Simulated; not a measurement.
L1₂ (Cu3Au-type) Pt₃Co, treated with HSE06 (PAW).

Settings: plane-wave cutoff 460 eV, 8×8×8 k mesh, Fermi–Dirac smearing 0.05 eV, spin-polarised with parallel moments, scalar-relativistic PAW data made under PBE.

The cell is scaled about its equilibrium volume:

```
V (Å³/atom)  P (GPa)  moment (μB per cell of 4 atoms)
-----------  -------  -------------------------------
13.874         13.63                             3.01
14.360          4.05                             3.08
14.604         -0.06                             3.12
14.969         -5.38                             3.18
15.335         -9.64                             3.33
```
